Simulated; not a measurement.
# Sr(Ti,Sn)O3: SnSr₂TiO₆

A 20-atom cell of Sr(Ti,Sn)O3 started in the perovskite structure, site fractions Ti 0.500, Sn 0.500, short-range order +0.33 in the first shell of the mixed sites (0 is random, a negative value favours unlike neighbours), space group P1 at the end.

Level of theory: PBE (plane waves to 420 eV, PAW). Scalar-relativistic, without spin–orbit coupling; the runs are not spin-polarised. Its k-point mesh 4×4×3, Fermi–Dirac width 0.01 eV.

volume per atom: 13.02 Å³
O–Sr bonds: 2.801 Å on average, from 2.493 to 3.179 (43)
Sr–Ti bonds: 3.429 Å on average, from 3.328 to 3.527 (16)
Sn–Sr bonds: 3.543 Å on average, from 3.465 to 3.625 (16)
O–Sn bonds: 2.077 Å on average, from 2.061 to 2.100 (12)
check of the structure type: not passed: over a tenth of the atoms count other neighbours than the ideal type within 1.2 times their shortest bond (scaled by covalent radii), so no mixing enthalpy is given
PBE gap over the mesh and listed points off it: 2.55 eV

```
CELL_PARAMETERS angstrom
      4.02545     4.01537     0.00466
     -4.03128     4.02122    -0.01107
      0.01583    -0.00638     8.04646
ATOMIC_POSITIONS crystal
  Sr 0.99509 0.01188 0.98537
  Sr 0.00623 0.99688 0.51320
  Sr 0.49989 0.50992 0.98979
  Sr 0.49884 0.50285 0.51107
  Sn 0.49999 0.99702 0.24924
  Ti 0.50010 0.01949 0.74830
  Sn 0.99951 0.49687 0.24886
  Ti 0.00071 0.51915 0.75021
  O  0.53421 0.00797 0.98974
  O  0.46399 0.96887 0.50757
  O  0.96513 0.46686 0.98988
  O  0.03218 0.51360 0.50764
  O  0.19627 0.79926 0.21886
  O  0.25110 0.73047 0.77328
  O  0.80476 0.19099 0.27566
  O  0.73795 0.24401 0.72366
  O  0.30642 0.30241 0.24198
  O  0.24503 0.23008 0.75447
  O  0.69333 0.68965 0.25559
  O  0.75969 0.74495 0.74338
```
